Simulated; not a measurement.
Step 5 of the relaxation of Si vacancy + Si vacancy in silicon, charge 0: positions (Å) and forces (eV/Å). These are PBE, PAW (plane waves to 420 eV) values and carry that method's errors. Γ-point k-points, no spin polarisation. The relaxation began from host sites, with small random moves.

```
214
Lattice="16.4100 0.0000 0.0000 0.0000 16.4100 0.0000 0.0000 0.0000 16.4100" Properties=species:S:1:pos:R:3:forces:R:3 pbc="T T T"
Si     0.2103     2.4281     2.8333    0.2879    0.3434   -0.2930
Si     1.3961     4.0634     4.1061   -0.0699   -0.1194    0.0286
Si     2.4703     0.3801     2.6520    0.0827    0.1991   -0.0280
Si     2.7456     2.5371     0.1429   -0.0121    0.2304    0.1543
Si     4.0667     1.4480     4.0822   -0.0979   -0.1182   -0.0014
Si     4.1029     4.0785     1.3454   -0.0600   -0.1376   -0.0089
Si    -0.0254    -0.0114     5.5113   -0.0282   -0.0288    0.0107
Si     0.0040     2.7369     8.2079   -0.0088   -0.0102    0.0025
Si     1.3687     1.3736     6.8379    0.0099    0.0462    0.0111
Si     1.3727     4.1168     9.5622    0.0064    0.0280   -0.0032
Si     2.7312     0.0077     8.2044    0.0140   -0.0244   -0.0072
Si     2.7634     2.7794     5.5235    0.0247   -0.0066    0.0442
Si     4.1171     1.3772     9.5531   -0.0193    0.0000    0.0249
Si     4.1286     4.1425     6.8720   -0.0004   -0.0068   -0.0112
Si     0.0023    -0.0042    10.9376   -0.0076   -0.0410   -0.0142
Si     0.0493     2.6133    13.7586    0.0369    0.1730   -0.0875
Si     1.3969     1.3856    12.2593    0.0229    0.0177    0.0177
Si     1.4411     3.9589    15.1478   -0.1356    0.0017   -0.1315
Si     2.7635     0.0453    13.6294    0.0347    0.1262   -0.0548
Si     2.7577     2.7608    10.9048   -0.0104   -0.0091    0.0151
Si     4.1129     1.4060    15.0180    0.0190   -0.1865    0.0038
Si     4.1222     4.1139    12.2914   -0.0828   -0.0684    0.0966
Si     0.0536     5.3781     0.0281   -0.0219    0.0181   -0.0060
Si     0.0095     8.1950     2.7184    0.0024    0.0018    0.0193
Si     1.3812     6.8005     1.3750    0.0099    0.0692   -0.0120
Si     1.3630     9.5925     4.0762   -0.0130    0.0292   -0.0342
Si     2.7580     5.4403     2.7366   -0.0461    0.0609   -0.0208
Si     2.7261     8.1972     0.0037    0.0158   -0.0023    0.0060
Si     4.1022     6.8503     4.0896    0.0133   -0.0387    0.0182
Si     4.0785     9.5977     1.3578   -0.0020    0.0087    0.0048
Si     0.0107     5.4527     5.4637   -0.0387   -0.0027   -0.0366
Si     0.0023     8.1985     8.2011    0.0138   -0.0095    0.0175
Si     1.3791     6.8425     6.8186   -0.0111    0.0248    0.0271
Si     1.3658     9.5781     9.5731    0.0021   -0.0098    0.0134
Si     2.7425     5.5051     8.2159   -0.0080   -0.0072   -0.0044
Si     2.7364     8.2276     5.4508   -0.0224   -0.0161   -0.0068
Si     4.1074     6.8657     9.5863    0.0054   -0.0054    0.0040
Si     4.0968     9.5927     6.8258    0.0039   -0.0255    0.0038
Si     0.0112     5.4357    10.9796    0.0243    0.0172   -0.0113
Si     0.0070     8.1818    13.7016   -0.0032   -0.0043    0.0116
Si     1.3776     6.8075    12.3465   -0.0274    0.0029   -0.0364
Si     1.3592     9.5798    15.0578    0.0070    0.0158   -0.0147
Si     2.7314     5.4042    13.7164    0.1141   -0.0047    0.0022
Si     2.7341     8.2128    10.9698   -0.0160    0.0064   -0.0190
Si     4.0966     6.8238    15.0448   -0.0396   -0.0534    0.0479
Si     4.0957     9.5949    12.3309   -0.0128    0.0135   -0.0201
Si    -0.0104    10.9741    -0.0062    0.0009   -0.0535   -0.0047
Si    -0.0638    13.8121     2.6446    0.0926    0.0364    0.0759
Si     1.3167    12.4002     1.3379    0.0166   -0.0135    0.0116
Si     1.3280    15.1697     4.0195   -0.0470   -0.1513    0.0631
Si     2.7036    10.9934     2.6987   -0.0088    0.0352   -0.0024
Si     2.5296    13.9131    -0.0362    0.1714   -0.0407   -0.0033
Si     4.0778    12.3444     4.0792   -0.0316    0.0746   -0.0430
Si     3.9012    15.2767     1.3617    0.0382   -0.1913   -0.0377
Si    -0.0039    10.9676     5.4346    0.0067    0.0146    0.0047
Si    -0.0025    13.6630     8.2132   -0.0062   -0.0115   -0.0003
Si     1.3598    12.3434     6.7987   -0.0077   -0.0118    0.0036
Si     1.3669    15.0418     9.5698    0.0016    0.0120   -0.0118
Si     2.7250    10.9633     8.1850   -0.0254   -0.0252    0.0005
Si     2.7028    13.7439     5.4052    0.0051    0.0063   -0.0033
Si     4.0952    12.3141     9.5624   -0.0054   -0.0004    0.0019
Si     4.0831    15.0548     6.8195   -0.0138    0.0476   -0.0698
Si    -0.0112    10.9342    10.9546    0.0193   -0.0096   -0.0215
Si    -0.0318    13.7119    13.6682    0.0880    0.1241   -0.0312
Si     1.3568    12.3261    12.3108    0.0246   -0.0090    0.0302
Si     1.1677    15.3368    14.9388   -0.2677   -0.2755    0.2565
Si     2.7161    10.9737    13.6968   -0.0198    0.0291    0.0096
Si     2.7361    13.6822    10.9385   -0.0283    0.0085    0.0187
Si     3.9967    12.4350    15.0630    0.0101   -0.0014    0.0136
Si     4.1197    15.0509    12.2878   -0.0324   -0.0814    0.0230
Si     5.4458     0.0311    -0.0117   -0.0066   -0.0191   -0.0349
Si     5.4851     2.7803     2.7435    0.0689   -0.0149    0.0073
Si     6.8171     1.3811     1.3681    0.0565    0.0427   -0.0038
Si     6.8639     4.1315     4.1065   -0.0395   -0.0071    0.0010
Si     8.1963     0.0118     2.7215    0.0085   -0.0093    0.0203
Si     8.2043     2.7351     0.0030    0.0148   -0.0124    0.0039
Si     9.5713     1.3748     4.0940    0.0033   -0.0293   -0.0344
Si     9.5827     4.0999     1.3650   -0.0054    0.0196    0.0081
Si     5.4375     0.0206     5.4428   -0.0398    0.0090   -0.0500
Si     5.4939     2.7554     8.2113    0.0043    0.0044   -0.0079
Si     6.8240     1.3868     6.8133    0.0492   -0.0314    0.0314
Si     6.8630     4.1100     9.5872   -0.0088   -0.0451    0.0174
Si     8.1935     0.0069     8.1957   -0.0025    0.0661   -0.0121
Si     8.2187     2.7509     5.4672   -0.0186   -0.0107    0.0045
Si     9.5837     1.3592     9.5800    0.0228   -0.0455    0.0061
Si     9.5887     4.1035     6.8436    0.0038   -0.0156    0.0052
Si     5.4804     0.0157    10.9274   -0.0125    0.0252   -0.0148
Si     5.4941     2.7419    13.6472   -0.0169    0.1718    0.0285
Si     6.8570     1.3641    12.3017    0.0204   -0.0385   -0.0032
Si     6.8468     4.1067    15.0386   -0.0526   -0.0381    0.0282
Si     8.2054    -0.0037    13.6836   -0.0016    0.0163    0.0168
Si     8.2364     2.7378    10.9547   -0.0150    0.0318   -0.0232
Si     9.5780     1.3587    15.0564   -0.0016    0.0193   -0.0163
Si     9.6075     4.0956    12.3323   -0.0131   -0.0204    0.0109
Si     5.4775     5.4707     0.0055   -0.0200   -0.0020   -0.1228
Si     5.4661     8.2289     2.7263   -0.0479   -0.0035   -0.0459
Si     6.8351     6.8446     1.3695    0.0354    0.0347    0.0268
Si     6.8305     9.5919     4.0938    0.0112   -0.0077    0.0378
Si     8.2261     5.4932     2.7321    0.0003   -0.0300   -0.0318
Si     8.2050     8.2047    -0.0017   -0.0094    0.0171   -0.0297
Si     9.5936     6.8514     4.1010   -0.0205    0.0118    0.0229
Si     9.5697     9.5710     1.3703   -0.0055    0.0007    0.0404
Si     5.4769     5.4941     5.4655    0.0215   -0.0090    0.0177
Si     5.4696     8.2230     8.1983   -0.0010    0.0127    0.0016
Si     6.8447     6.8510     6.8361   -0.0103   -0.0151    0.0151
Si     6.8346     9.5787     9.5747   -0.0103   -0.0085    0.0022
Si     8.2156     5.4762     8.2055    0.0096    0.0312   -0.0173
Si     8.2062     8.2183     5.4621    0.0221    0.0141   -0.0202
Si     9.5809     6.8349     9.5803    0.0134   -0.0223   -0.0079
Si     9.5732     9.5731     6.8365   -0.0205   -0.0116    0.0028
Si     5.4867     5.4903    10.9383    0.0178    0.0234   -0.0226
Si     5.4569     8.2059    13.6817    0.0458    0.0039   -0.0215
Si     6.8498     6.8446    12.3178   -0.0219   -0.0032    0.0331
Si     6.7998     9.5942    15.0511    0.0136   -0.0135    0.0429
Si     8.2241     5.4677    13.6828    0.0074    0.0240   -0.0328
Si     8.2082     8.2080    10.9400    0.0072    0.0176    0.0093
Si     9.6046     6.8074    15.0576    0.0361    0.0104    0.0326
Si     9.5730     9.5630    12.3169   -0.0168   -0.0161    0.0005
Si     5.4008    11.0086    -0.0080    0.0269    0.0177   -0.0095
Si     5.3439    13.7937     2.6901    0.0098    0.0132    0.0265
Si     6.7663    12.3777     1.3649    0.0094   -0.0443   -0.0037
Si     6.8021    15.0636     4.0726   -0.0678    0.0198   -0.0092
Si     8.1723    10.9762     2.7222   -0.0100   -0.0302   -0.0632
Si     8.1973    13.6801     0.0018   -0.0167   -0.0045    0.0097
Si     9.5570    12.3145     4.0946   -0.0081   -0.0382    0.0325
Si     9.5720    15.0447     1.3675   -0.0165    0.0124   -0.0098
Si     5.4547    10.9634     5.4512   -0.0112    0.0257   -0.0215
Si     5.4558    13.6836     8.1882    0.0009    0.0140    0.0137
Si     6.8241    12.3129     6.8282    0.0204   -0.0088   -0.0041
Si     6.8286    15.0439     9.5599    0.0145   -0.0216   -0.0082
Si     8.1990    10.9433     8.2004    0.0023    0.0334   -0.0148
Si     8.1726    13.6834     5.4457   -0.0044    0.0067   -0.0057
Si     9.5658    12.3030     9.5732   -0.0217   -0.0165    0.0031
Si     9.5426    15.0391     6.8220    0.0183   -0.0060    0.0233
Si     5.4588    10.9492    10.9387    0.0075   -0.0277    0.0025
Si     5.4601    13.6862    13.6760   -0.0589    0.0470    0.0496
Si     6.8268    12.3074    12.3079   -0.0009   -0.0096    0.0171
Si     6.8279    15.0464    15.0528   -0.0365    0.0008    0.0228
Si     8.1865    10.9302    13.6770    0.0127    0.0015   -0.0280
Si     8.1924    13.6762    10.9359    0.0046    0.0185   -0.0069
Si     9.5529    12.2886    15.0471    0.0161    0.0217   -0.0002
Si     9.5620    15.0306    12.3117    0.0104    0.0078   -0.0033
Si    10.9542    -0.0111     0.0001   -0.0289   -0.0426   -0.0024
Si    10.9502     2.7349     2.7261    0.0249   -0.0017   -0.0291
Si    12.3266     1.3431     1.3741    0.0305    0.0344    0.0252
Si    12.3175     4.0943     4.1020    0.0738   -0.0449   -0.0413
Si    13.6565    -0.0181     2.7668   -0.0656    0.2095    0.0856
Si    13.8829     2.5078     0.0084   -0.0930    0.1953    0.0126
Si    15.0216     1.3406     4.1487   -0.1069   -0.2043    0.0713
Si    15.2526     3.8705     1.4085   -0.1399   -0.0205   -0.0196
Si    10.9199     0.0061     5.4745   -0.0113    0.0272    0.0167
Si    10.9537     2.7369     8.2204   -0.0429   -0.0056    0.0040
Si    12.2986     1.3548     6.8493   -0.0074   -0.0296    0.0100
Si    12.3262     4.0950     9.5919    0.0090   -0.0030   -0.0050
Si    13.6635    -0.0068     8.2187    0.0235   -0.0053   -0.0039
Si    13.6587     2.7314     5.4940    0.0326    0.1096   -0.0313
Si    15.0488     1.3598     9.5717   -0.0112    0.0288   -0.0009
Si    15.0426     4.1009     6.8437    0.0386   -0.0235   -0.0398
Si    10.9561    -0.0181    10.9622   -0.0372    0.0454   -0.0269
Si    10.9764     2.7145    13.7064    0.0594   -0.0219   -0.0044
Si    12.3425     1.3504    12.3355    0.0228   -0.0416    0.0304
Si    12.4357     3.9866    15.0812   -0.0095   -0.0183    0.0391
Si    13.7130    -0.0824    13.6900    0.0700    0.1416    0.0105
Si    13.7007     2.7224    10.9601   -0.0041   -0.0327    0.0556
Si    15.3008     1.0019    15.1126   -0.0762   -0.2133    0.0415
Si    15.0796     4.0363    12.3718    0.0125   -0.0256    0.0142
Si    11.0116     5.4027     0.0003   -0.0030    0.0319   -0.0164
Si    10.9813     8.1853     2.7240   -0.0186    0.0048   -0.0307
Si    12.3786     6.7695     1.3713   -0.0323   -0.0073    0.0150
Si    12.3243     9.5740     4.0939   -0.0232   -0.0084    0.0050
Si    13.7804     5.3405     2.7085   -0.0092    0.0391    0.0421
Si    13.6998     8.1815     0.0057    0.0158   -0.0109    0.0216
Si    15.0590     6.8056     4.0781    0.0201   -0.0627   -0.0130
Si    15.0544     9.5799     1.3622   -0.0167   -0.0208   -0.0055
Si    10.9510     5.4743     5.4698    0.0123   -0.0022   -0.0129
Si    10.9436     8.2023     8.2042    0.0056   -0.0101   -0.0084
Si    12.3188     6.8323     6.8397    0.0018    0.0208    0.0004
Si    12.3114     9.5577     9.5751   -0.0034   -0.0154    0.0328
Si    13.6842     5.4687     8.2175   -0.0124   -0.0085    0.0017
Si    13.6837     8.1839     5.4468    0.0124    0.0015    0.0187
Si    15.0546     6.8157     9.5957    0.0381    0.0368   -0.0178
Si    15.0490     9.5648     6.8077   -0.0326   -0.0007    0.0129
Si    10.9562     5.4650    10.9521   -0.0137    0.0105   -0.0153
Si    10.9488     8.1884    13.6821   -0.0173    0.0064   -0.0065
Si    12.3241     6.8172    12.3261    0.0264   -0.0317    0.0171
Si    12.3140     9.5509    15.0503    0.0102    0.0063    0.0375
Si    13.7026     5.4331    13.6950    0.0198   -0.0456    0.0359
Si    13.6832     8.1881    10.9512   -0.0229    0.0258   -0.0073
Si    15.0736     6.7841    15.0774    0.0256   -0.0453    0.0063
Si    15.0430     9.5513    12.3260    0.0368    0.0048    0.0209
Si    10.9376    10.9301    -0.0020   -0.0045   -0.0287   -0.0208
Si    10.9348    13.6744     2.7374    0.0303    0.0272   -0.0257
Si    12.2973    12.3024     1.3647    0.0199    0.0090    0.0778
Si    12.2848    15.0355     4.1302    0.0167   -0.1199   -0.0152
Si    13.6877    10.9563     2.7286    0.0054    0.0266   -0.0120
Si    13.6698    13.6908     0.0160    0.0212    0.1417    0.0253
Si    15.0467    12.3715     4.0648   -0.0643   -0.0312    0.0130
Si    14.9914    15.2141     1.2665    0.2014   -0.3038   -0.2340
Si    10.9328    10.9346     5.4561    0.0034    0.0212   -0.0174
Si    10.9173    13.6701     8.1886    0.0079    0.0329   -0.0004
Si    12.2934    12.2907     6.8372   -0.0068   -0.0048   -0.0121
Si    12.2884    15.0250     9.5624   -0.0208   -0.0017    0.0093
Si    13.6705    10.9144     8.1867    0.0282   -0.0047   -0.0051
Si    13.6632    13.6690     5.4829    0.0311    0.0457   -0.0571
Si    15.0372    12.2736     9.5564   -0.0007    0.0004    0.0161
Si    15.0257    15.0226     6.8677    0.0258    0.0070   -0.0045
Si    10.9349    10.9276    10.9402    0.0183    0.0114   -0.0110
Si    10.9177    13.6503    13.6714    0.0043   -0.0058    0.0029
Si    12.2998    12.2883    12.3093    0.0046   -0.0129   -0.0085
Si    12.2904    15.0026    15.0349   -0.0335    0.0148   -0.0052
Si    13.6745    10.9282    13.6851   -0.0096    0.0519   -0.0261
Si    13.6503    13.6348    10.9005    0.0048    0.0090    0.0103
Si    15.0232    12.3312    15.0398    0.0391   -0.0378    0.0244
Si    15.0158    14.9982    12.2467   -0.0195    0.0066   -0.0108
```

The cell's energy here lies 0.11 eV above the relaxed end, reached after 10 steps.
